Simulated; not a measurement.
Consider F vacancy in RbAlF4 (P4/mbm), charge state +1. Level of theory: PBE, PAW (plane waves to 420 eV).

96-site cell at the relaxed PBE lattice, the Γ point alone, smearing 0.01 eV, spin-restricted, no finite-size correction. No zero-point or tunnelling terms. The charge state is imposed; whether it is stable for some Fermi level was not computed. Forms of the defect that were not tried may lie lower.

Barriers: single points on a 2×2×2 k-point mesh shifted by half a step at the bands' geometries.

The step: a nearby F atom hops onto the vacant site. Atoms about the jump, Cartesian Å from the middle of the jump, before and after:

```json
[
 {"atom": "F1", "x0": "0.00", "y0": "0.03", "z0": "1.29", "x1": "0.00", "y1": "-0.03", "z1": "-1.29"},
 {"atom": "Rb2", "x0": "2.69", "y0": "0.00", "z0": "0.04", "x1": "2.69", "y1": "0.00", "z1": "-0.05"},
 {"atom": "Rb3", "x0": "-0.02", "y0": "-2.72", "z0": "0.16", "x1": "-0.03", "y1": "-2.71", "z1": "-0.04"},
 {"atom": "Rb4", "x0": "-2.75", "y0": "0.00", "z0": "0.18", "x1": "-2.75", "y1": "0.00", "z1": "-0.16"},
 {"atom": "Rb5", "x0": "-0.03", "y0": "2.72", "z0": "0.05", "x1": "-0.02", "y1": "2.72", "z1": "-0.18"},
 {"atom": "Al6", "x0": "-0.01", "y0": "0.01", "z0": "-3.45", "x1": "-0.03", "y1": "0.01", "z1": "-3.11"},
 {"atom": "Al7", "x0": "-0.03", "y0": "0.00", "z0": "3.11", "x1": "-0.01", "y1": "-0.01", "z1": "3.45"},
 {"atom": "F8", "x0": "1.07", "y0": "1.37", "z0": "-2.97", "x1": "1.10", "y1": "1.49", "z1": "-3.09"},
 {"atom": "F9", "x0": "-1.38", "y0": "1.09", "z0": "-3.01", "x1": "-1.51", "y1": "1.14", "z1": "-3.05"},
 {"atom": "F10", "x0": "1.45", "y0": "-1.13", "z0": "3.12", "x1": "1.34", "y1": "-1.09", "z1": "2.97"},
 {"atom": "F11", "x0": "-1.16", "y0": "-1.48", "z0": "3.05", "x1": "-1.11", "y1": "-1.36", "z1": "2.99"},
 {"atom": "F12", "x0": "1.34", "y0": "-1.08", "z0": "-2.99", "x1": "1.45", "y1": "-1.12", "z1": "-3.16"},
 {"atom": "F13", "x0": "1.10", "y0": "1.48", "z0": "3.16", "x1": "1.06", "y1": "1.36", "z1": "3.01"},
 {"atom": "F14", "x0": "-1.51", "y0": "1.13", "z0": "3.09", "x1": "-1.39", "y1": "1.09", "z1": "3.10"},
 {"atom": "F15", "x0": "-1.11", "y0": "-1.37", "z0": "-3.10", "x1": "-1.16", "y1": "-1.47", "z1": "-3.12"}
]
```

Predict the transition state.


| atom | x | y | z |
|---|---|---|---|
| F1 | -0.03 | 0.01 | -0.01 |
| Rb2 | 2.66 | 0.01 | 0.00 |
| Rb3 | -0.02 | -2.68 | 0.05 |
| Rb4 | -2.71 | 0.01 | 0.00 |
| Rb5 | -0.02 | 2.69 | -0.06 |
| Al6 | -0.02 | 0.02 | -3.33 |
| Al7 | -0.02 | 0.00 | 3.32 |
| F8 | 1.08 | 1.40 | -2.97 |
| F9 | -1.41 | 1.11 | -2.97 |
| F10 | 1.36 | -1.10 | 2.96 |
| F11 | -1.13 | -1.38 | 2.97 |
| F12 | 1.36 | -1.09 | -3.01 |
| F13 | 1.08 | 1.39 | 3.00 |
| F14 | -1.41 | 1.11 | 3.00 |
| F15 | -1.12 | -1.38 | -3.02 |
It lies 0.83 eV above the start and 0.83 eV above the end. The check of the saddle point's order was inconclusive, and it lies on a symmetry element of the cell, where a band can be held.
